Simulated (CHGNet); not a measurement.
**A15 V3Si (cubic form, which distorts at low temperature)**

The numbers are results of the machine-learned potential CHGNet-r²SCAN (trained on r²SCAN data), not measurements.

Cell (relaxed at this level):

```
CELL_PARAMETERS angstrom
      4.68415     0.00000     0.00000
      0.00000     4.68415     0.00000
      0.00000     0.00000     4.68415
ATOMIC_POSITIONS crystal
  V  0.25000 0.00000 0.50000
  V  0.50000 0.25000 0.00000
  V  0.50000 0.75000 0.00000
  V  0.75000 0.00000 0.50000
  V  0.00000 0.50000 0.75000
  V  0.00000 0.50000 0.25000
  Si 0.50000 0.50000 0.50000
  Si 0.00000 0.00000 0.00000
```

| Property | Result |
|---|---|
| lattice parameter a | 4.684 Å |
| equilibrium volume per atom | 12.85 Å³/atom |

Measured, for comparison: lattice constant a 4.724 Å, equilibrium volume per atom 13.18 Å³/atom (temperature not stated, not corrected to a static lattice; as tabulated in Zeng et al. (2023), arXiv:2309.11055). Computed (rounded) less measured: lattice constant a -0.8 %, equilibrium volume per atom -2.5 %. A static lattice is as a rule a little smaller and stiffer than an uncorrected measurement, which narrows the difference in the lattice constant a and would widen misses of the other sign.

A machine-learned potential is trained on density-functional data: it inherits that level's misses and adds fitting errors of its own.
